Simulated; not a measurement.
A structure of TiS2 on TiS2 (TiS2 octahedral (1T); facing atoms over hollows or bridges) off equilibrium:

```yaml
crystal:
  lattice:
    - [3.37198, 0.00000, 0.00000]
    - [-1.68599, 2.92022, 0.00000]
    - [0.00000, 0.00000, 27.02000]
  atoms:
    - { symbol: S, position: [0.66667, 0.33333, 0.33309] }
    - { symbol: Ti, position: [0.00000, 0.00000, 0.38601] }
    - { symbol: S, position: [0.33333, 0.66667, 0.43893] }
    - { symbol: S, position: [0.50000, 0.66667, 0.56107] }
    - { symbol: Ti, position: [0.16667, 0.00000, 0.61399] }
    - { symbol: S, position: [0.83333, 0.33333, 0.66691] }
```

The numbers are results of PBE+D3(BJ) (plane waves to 420 eV, PAW), not measurements. No spin–orbit coupling; the runs are not spin-polarised. Its k-point mesh 15×15×1, Fermi–Dirac width 0.05 eV. A dipole correction is on.

**Question.** What forces act on the atoms (eV/Å, in the order given)?

**Answer.** 
| atom | Fx | Fy | Fz |
|---|---|---|---|
| S1 | -0.005 | 0.000 | -0.010 |
| Ti2 | -0.001 | 0.000 | 0.090 |
| S3 | -0.018 | 0.000 | -0.040 |
| S4 | 0.018 | 0.000 | 0.040 |
| Ti5 | 0.001 | 0.000 | -0.090 |
| S6 | 0.005 | 0.000 | 0.010 |
